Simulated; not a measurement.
MgO (Fm-3m), PBEsol, rigid bands run with an electronic-structure code: Condition of this run: hydrostatic pressure -2 GPa (the target of the relaxation). band gap 4.50 eV, N_c = 5.19e18 cm⁻³ and N_v = 3.11e20 cm⁻³ at 300 K, conductivity masses of 0.347 mₑ (electrons) and 2.32 mₑ (holes). Take k_BT = 0.02585 eV.

Q: Find the intrinsic carrier density and the intrinsic Fermi level.

A: n_i = √(N_c N_v) exp(−E_g/2k_BT) = 4.02e19 × exp(−87.03) = 6.4e-19 cm⁻³. The level lies (k_BT/2) ln(N_v/N_c) = 53 meV from mid-gap (positive towards the conduction band). Each 0.1 eV added to the gap lowers n_i by a factor of 6.9.

Q: What thermal injection velocity √(2k_BT/πm) limits a ballistic channel?

A: 9.13e6 cm/s for electrons and 3.53e6 cm/s for holes, a ratio of √(m_h/m_e) = 2.59, for dilute carriers.

Q: A film of it is 8 nm thick. Estimate the confinement energies in an infinite well.

A: ħ²π²/(2m t²) = 0.376 eV·nm²/(m/mₑ × t²) gives 16.9 meV for electrons and 2.53 meV for holes, so the gap would widen to about 4.52 eV. Finite barriers and nonparabolic bands lower this, and with several valleys or bands the heaviest mass along the normal sets the lowest level, not this average.

Rigid, parabolic bands with the computed gap; masses take one relaxation time for all states. Spin-orbit coupling is left out.
